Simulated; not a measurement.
```
HfN
1.0
    0.00000     2.24022     2.24022
    2.24022     0.00000     2.24022
    2.24022     2.24022     0.00000
Hf N
1 1
Direct
  0.00000   0.00000   0.00000
  0.50000   0.50000   0.50000
```

No spin polarisation.

Computed with an electronic-structure code, r2SCAN, PAW, cutoff 500 eV, no SOC. Γ-centred 22×22×22 mesh, Fermi–Dirac width 0.1 eV.

Task: What pressure does the calculation give?

Result: 9.1 GPa.

The cells carry an imposed strain or load. Whether these cells are dynamically stable was not tested. The final runs are not spin-polarised. The cell was made from HfN in the rock salt structure (space group Fm-3m, No. 225) by this change: isotropic strain −1.00 %.
